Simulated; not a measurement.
MoSe2, thickness series

The reference is MoSe$_{2}$ in the 2H-MoS2 type structure (space group P6_3/mmc, No. 194; a = 3.277 Å, c = 12.732 Å; layered, stacked along the Cartesian z axis).

Free-standing slabs (3 atom(s) a layer) normal to the stacking axis with 15 Å of vacuum; in-plane cell relaxed.

Computed with an electronic-structure code, PBE-D3(BJ), PAW, cutoff 420 eV, scalar-relativistic without spin-orbit coupling.

Computed cases, in order: 1 layer; 2 layers; 3 layers; 4 layers.

### Question
Between which two neighbouring cases does the gap turn between direct and indirect?

### Answer
Between 1 layer (1.55 eV, direct at K) and 2 layers (1.10 eV, indirect, Γ → K–Γ (47 % along)). The whole series: 1 layer: 1.55 eV, direct at K; 2 layers: 1.10 eV, indirect, Γ → K–Γ (47 % along); 3 layers: 0.92 eV, indirect, Γ → K–Γ (45 % along); 4 layers: 0.85 eV, indirect, Γ → K–Γ (45 % along).

Whether these cells are dynamically stable was not tested. Labels are those of the standard path for the cell's own space group.
